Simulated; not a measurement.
**1T (CdI2-type) MgBr₂**

The numbers are results of HSE06-D3(BJ) (PAW), not measurements.

Cell: relaxed at this level.

- interlayer binding energy = 18.9 meV/Å²
- layer repeat distance = 6.148 Å
- gap between the layers = 3.158 Å

Computed values are for the static lattice.
